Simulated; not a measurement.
## NH2 on the 1x1 (0001) surface of hexagonal WC (cut with top plane W), one in a 2x2 cell, started at the site 'bridge W-W (span 2.9 Å)'

Host crystal: hexagonal WC, a metal or without a clear band gap (PBE).

All values below come from r2SCAN, at the PBE geometry (plane waves to 500 eV, PAW).

Set-up: 31 atoms, 8.4 Å thick at the start under the adsorbate (thin: gaps and levels are the slab's own); mesh 6x6x1; 0.1 eV smearing; dipole correction on; single point; no symmetry held, on the structure that PBE left; no spin, no spin-orbit, no U, no dispersion correction. At the end it is bonded to 3 W. In PBE it is, or lies within 0.03 eV of, the lowest of the starts that converged; the order may differ at this level.

The adsorption energy against NH3(g) − ½ H2(g) at the same level is -1.19 eV and the work function of the top face is 3.20 eV. The change of the work function is -1.87 eV, the change of the step from the bottom to the top vacuum level, against the clean slab comes out as -1.85 eV and the height of the binding atom over the mean of the host atoms within 0.3 Å of the top one is 1.483 Å. The nearest host atoms of the binding atom is W at 2.14 Å, W at 2.33 Å, W at 2.34 Å. The note comes out as in the relaxation the adsorbate left its starting site by 0.8 Å. The cost is about 9 core-minutes (a rough figure).

A negative adsorption energy means that the adsorbate is more stable on the surface than in its reference.
